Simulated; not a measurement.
Cell and atoms of molten Ge20S40Cu4: The frame is taken from the liquid, at a set temperature of 1400 K (mean kinetic temperature of the stretch 1382 K), run with the CHGNet potential and a short-range wall. The volume is set by the preparation, not predicted. It is a model cell: composition and starting density were chosen by hand, and all elements were melted together. Levels lie close to the Fermi energy in this frame, and no moments were tried. The stretch lasted under a few ps.

```xyz
64
Lattice="11.9523 0.0000 0.0000 0.0000 11.9523 0.0000 0.0000 0.0000 11.9523" Properties=species:S:1:pos:R:3 pbc="T T T"
Ge     5.6812     2.5030     6.3769
Ge     6.4409     6.8378     3.4877
Ge     4.9202     7.3667     6.8200
Ge    10.2987     3.9037     4.0531
Ge     6.3102     0.6104     9.9393
Ge     5.0360     1.4941     1.9812
Ge     7.0252     4.9850     9.4725
Ge     1.5269     5.7268    10.5371
Ge     1.9934     4.2631     6.7377
Ge    11.8376     7.6303     6.6962
Ge    11.4926    10.0615     2.5211
Ge     8.7830     7.6607     9.6257
Ge    11.2710     9.3157    11.5732
Ge     3.8292     3.6003    10.5079
Ge     4.6604    10.6647     3.9808
Ge     0.2604     3.4563     1.5652
Ge     1.5758     1.7254     4.2365
Ge     0.2385     1.3937     6.5339
Ge     1.9675    10.0056     6.5173
Ge     9.8700     3.7936     7.5893
S      1.9282    10.8032     4.2968
S      1.4815    11.4786     8.0931
S      7.2389    10.6870     3.9351
S      5.1252     4.2186     8.5803
S     11.5212     4.8900     6.3207
S      3.2322     3.5063     4.9042
S      6.5590     4.1465     5.4073
S      3.0439     6.3593     5.4083
S      4.9899     1.9140    11.6075
S      7.1190     4.9549     0.0258
S     11.4424    11.6595     1.0814
S     11.1947     2.2045     8.3936
S      0.6259     4.8725     3.6127
S      8.6678    11.5958    10.5287
S      4.8982    10.8884     9.5211
S      0.5097     8.0990     9.8970
S      2.0568     2.1246     1.9050
S     11.8771     8.1093     1.3711
S      3.9333     9.6173     1.7749
S      6.2146     0.4194     4.1530
S      8.4167     9.7639     8.1221
S      0.1228     4.0839    11.4559
S      4.5311     5.4606     1.6552
S      5.0607     8.1072     1.1702
S      8.4118     6.1984     1.1570
S     10.6173     1.6756     5.1094
S      4.2324     9.4971     6.0824
S     10.5376     9.8289     7.1893
S      0.9045    10.9945    11.3733
S      8.7273     9.8184    11.5098
S     10.0782     2.5258     1.8409
S      3.5742     6.6401    10.8601
S      9.2870     5.3737     9.5561
S      6.5363     7.0425     8.9101
S      7.1052     1.4070     7.7623
S      7.0345     3.1946     3.7716
S      3.8537    11.4037     0.4638
S      1.9549     2.8321     8.3541
S      6.9051     7.4947     5.4459
S     11.1659     7.6221     4.4173
Cu     8.7219     5.0793     2.7847
Cu     6.2641    10.6978     7.8027
Cu     1.7598     7.3667     0.7202
Cu     4.1219     5.0350     3.5492
```

All values below come from PBE-D3(BJ), scalar-relativistic without spin-orbit coupling (plane waves to 420 eV, PAW). Sampling: one k-point at (1/4, 1/4, 1/4); Fermi-Dirac width 0.1 eV; no spin polarisation. One k-point is coarse where levels lie close to the Fermi energy, as here: forces can move by some tenths of an eV/Å on a denser mesh.

**Question.** What static pressure (without the ions' kinetic part) does the frame have on this sampling and cutoff?

**Answer.** -0.66 GPa

**Question.** Predict the force on each atom.

**Answer.** 
```
atom     Fx     Fy     Fz
----  -----  -----  -----
Ge1   -2.25  -2.37   1.56
Ge2   -0.24  -0.48  -1.78
Ge3   -0.50  -0.71  -0.50
Ge4    1.17  -0.46  -0.01
Ge5    0.16  -0.57  -0.33
Ge6   -1.00  -0.07   0.00
Ge7    0.61   0.44   1.57
Ge8   -0.25   1.18  -0.67
Ge9   -0.09   1.44  -1.11
Ge10  -0.10   0.72  -1.06
Ge11  -0.09  -0.70   3.24
Ge12  -0.49   1.17  -0.30
Ge13   0.55   0.21  -2.39
Ge14  -0.62   0.50  -0.26
Ge15  -0.44  -0.62   0.16
Ge16  -0.49   0.14   1.90
Ge17   0.45   0.05  -0.46
Ge18   1.34  -0.52   1.67
Ge19  -0.72  -0.48  -0.50
Ge20  -0.36   0.23  -0.45
S21   -0.24   0.64  -0.14
S22   -0.13   0.47  -0.41
S23    0.29  -1.29   0.18
S24   -0.62  -0.97  -0.62
S25    0.71  -0.13   0.70
S26    0.01  -1.54   0.13
S27    1.17   3.16   0.60
S28    0.28  -0.13   0.28
S29    0.80   0.13  -0.71
S30   -0.18  -0.28   0.58
S31    1.12   0.95  -1.81
S32   -0.35  -0.65   1.40
S33   -1.44  -1.03  -1.70
S34   -0.13  -0.18   0.21
S35    0.56   0.22  -0.37
S36   -0.54  -0.89   0.18
S37    0.02  -0.51  -0.11
S38   -0.53  -0.68   1.00
S39   -0.63   0.70  -0.78
S40   -0.06   1.55   0.07
S41    1.53  -0.09  -1.36
S42    0.10   0.59  -0.73
S43    0.32   0.19  -1.55
S44    0.37  -0.39   0.21
S45   -0.65   1.05  -2.51
S46   -1.71   0.34  -1.99
S47    0.80   0.92   0.36
S48   -1.88  -0.19   0.51
S49   -1.52   0.12   0.82
S50    0.45   0.35   0.22
S51    1.11   1.01   0.46
S52   -1.06  -0.23   0.88
S53    0.90  -1.26  -0.82
S54    0.72   1.27   0.75
S55    0.52  -0.82   0.84
S56    1.03  -0.23  -2.26
S57    0.68  -0.41   1.60
S58    0.79   0.19   0.68
S59    0.20   0.51   1.32
S60    0.21   0.21   0.98
Cu61  -0.47  -1.63   1.51
Cu62   0.39  -0.19  -0.10
Cu63   1.56  -0.36  -1.11
Cu64  -1.16   0.40   2.31
```
(forces in eV/Å)
